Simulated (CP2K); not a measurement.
A working CP2K input for RuO2 (P4_2/mnm, 6 atoms in the cell) (DFT PBEsol, GPW, DZVP-MOLOPT-SR-GTH basis, GTH-PBE potentials (GTH_POTENTIALS)):

```
&GLOBAL
  PROJECT calc
  RUN_TYPE ENERGY_FORCE
  PRINT_LEVEL LOW
&END GLOBAL
&FORCE_EVAL
  METHOD Quickstep
  STRESS_TENSOR ANALYTICAL
  &DFT
    BASIS_SET_FILE_NAME BASIS_MOLOPT
    POTENTIAL_FILE_NAME GTH_POTENTIALS
    &QS
      METHOD GPW
      EPS_DEFAULT 1E-10
    &END QS
    &MGRID
      CUTOFF 500
      REL_CUTOFF 60
      NGRIDS 5
    &END MGRID
    &SCF
      SCF_GUESS ATOMIC
      EPS_SCF 1E-7
      MAX_SCF 100
      ADDED_MOS 10
      &DIAGONALIZATION
        ALGORITHM STANDARD
      &END DIAGONALIZATION
      &MIXING
        METHOD BROYDEN_MIXING
        ALPHA 0.2
        NBUFFER 10
        BETA 1
      &END MIXING
      &SMEAR ON
        METHOD MARZARI_VANDERBILT
        SIGMA [eV] 0.1
      &END SMEAR
    &END SCF
    &KPOINTS
      SCHEME MONKHORST-PACK 5 5 7
    &END KPOINTS
    &XC
      &XC_FUNCTIONAL
        &PBE
          PARAMETRIZATION PBESOL
        &END PBE
      &END XC_FUNCTIONAL
    &END XC
    &PRINT
      &MO
        EIGENVALUES T
        OCCUPATION_NUMBERS T
        NDIGITS 8
        FILENAME mo
        &EACH
          QS_SCF 0
        &END EACH
        ADD_LAST NUMERIC
      &END MO
      &MULLIKEN OFF
      &END MULLIKEN
    &END PRINT
  &END DFT
  &SUBSYS
    &CELL
      A 4.52508400 0.00000000 0.00000000
      B 0.00000000 4.52508400 0.00000000
      C 0.00000000 0.00000000 3.14089800
      PERIODIC XYZ
    &END CELL
    &COORD
      Ru       2.26254200     2.26254200     1.57044900
      Ru       0.00000000     0.00000000     0.00000000
      O        3.64468366     0.88040034     1.57044900
      O        0.88040034     3.64468366     1.57044900
      O        1.38214166     1.38214166     0.00000000
      O        3.14294234     3.14294234     0.00000000
    &END COORD
    &KIND Ru
      BASIS_SET DZVP-MOLOPT-SR-GTH
      POTENTIAL GTH-PBE-q16
    &END KIND
    &KIND O
      BASIS_SET DZVP-MOLOPT-SR-GTH
      POTENTIAL GTH-PBE-q6
    &END KIND
  &END SUBSYS
  &PRINT
    &FORCES ON
    &END FORCES
    &STRESS_TENSOR ON
    &END STRESS_TENSOR
  &END PRINT
&END FORCE_EVAL
```

The run converged in 18 iterations: free energy E − TS -6887.4002 eV; Fermi level (on the code's own zero) 9.68 eV; pressure -8.67 GPa; largest force (vector length) 0.217 eV/Å. Each of these slips is then made, one at a time:

(1)
```diff
-      MAX_SCF 100
+      MAX_SCF 4
```

(2)
```diff
-      EPS_DEFAULT 1E-10
+      EPS_DEFAULT 1E-5
```

(3)
```diff
-      EPS_SCF 1E-7
+      EPS_SCF 0.1
```

**Question.** Predict the outcome of each change.

**Answer.** 
(1) An iteration limit that is too low. The run ended unconverged after 4 iterations, with the message: SCF run NOT converged. To continue the calculation regardless, please set the keyword IGNORE_CONVERGENCE_FAILURE. qs_scf.F:702.

(2) A loose overall precision setting. The run converged in 20 iterations without an error; against the sound input the free energy goes down by 1.2 meV/atom, the pressure goes from -8.67 to -8.78 GPa and the largest force hardly changes (0.217 to 0.214 eV/Å).

(3) A convergence threshold that is too loose. The run converged in 4 iterations without an error; against the sound input the free energy rises by 50.6 meV/atom, the pressure goes from -8.67 to -8.36 GPa and the largest force goes from 0.217 to 0.172 eV/Å.

The starting cell comes from a database of computed structures (which also holds hypothetical and non-ambient phases and stackings), without a prior relaxation at this level. Its lattice was rescaled by a random factor within 2.5 % of one. Spin polarisation is off. Values carry the incompleteness of an atom-centred basis. The potentials were made for another functional than the one used. In the base run, with a pressure of about -9 GPa the cell is away from its equilibrium volume at this level.

Left out of this page: 4 runs of the series outside the window shown, repeating another row's setting, or not comparable.
